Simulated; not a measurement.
Starting structure for a constructed model of the (111) surface of fcc Ag, a pseudomorphic layer of Mo in the other hollow (bottom of the slab: a bare face, its two planes held).

```
CELL_PARAMETERS angstrom
      2.93338     0.00000     0.00000
     -1.46669     2.54038     0.00000
      0.00000     0.00000    31.00000
ATOMIC_POSITIONS crystal
  Ag 0.33333 0.66667 0.26478
  Ag 0.66667 0.33333 0.34204
  Ag 0.00000 0.00000 0.41930
  Ag 0.33333 0.66667 0.49656
  Ag 0.66667 0.33333 0.57382
  Ag 0.00000 0.00000 0.65108
  Mo 0.66667 0.33333 0.73522
```

Method: PBE (plane waves to 420 eV, PAW).

Set-up: 7 atoms, 14.6 Å thick at the start with caps and adatoms; mesh 15x15x1; 0.1 eV smearing; dipole correction on; 2 atoms held, the rest relaxed; held to the start's symmetry, so lower structures may exist; no spin, no spin-orbit, no U. Held atoms (counted from 1): 1, 2.

### Question
Which atoms move most when this structure relaxes, how far, and what energy is gained?

### Answer
the energy falls by 0.11 eV. In PBE it is, or lies within 0.01 eV a 1x1 cell of, the lowest of the 2 structures of its composition computed so far; subsurface sites and larger cells were not tried. Moves over a fifth of the largest (Å, atoms counted from 1):

```csv
atom,Δx,Δy,Δz
Mo7,0.00,0.00,-0.24
```

Path of the relaxation:

```csv
step,E − E_final (eV),largest force component (eV/Å)
1,0.106,0.720
2,0.016,0.439
3,0.001,0.080
4,0.000,0.010
5,0.000,0.010
```
